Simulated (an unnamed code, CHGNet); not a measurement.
For α-phase Li3N, the machine-learned potential CHGNet 0.3.0 (trained on PBE and PBE+U data) gives:

| Property | Result |
|---|---|
| lattice parameter a | 3.664 Å |
| c axis length | 3.875 Å |

Problem. What does HSE06 (unnamed code, plane waves, PAW) give for the same quantities?

Solution. 
- lattice constant a: 3.595 Å (shrinks by 1.9 %)
- lattice parameter c: 3.840 Å (decreases by 0.9 %)

Changes are worked out from the printed values.

Unless a cell is named, each level is at its own relaxed cell (CHGNet 0.3.0 11.26, HSE06 10.74 Å³/atom).

The unnamed code's density-functional and Hartree–Fock values are scalar-relativistic unless marked +SOC, with PAW data made under PBE.
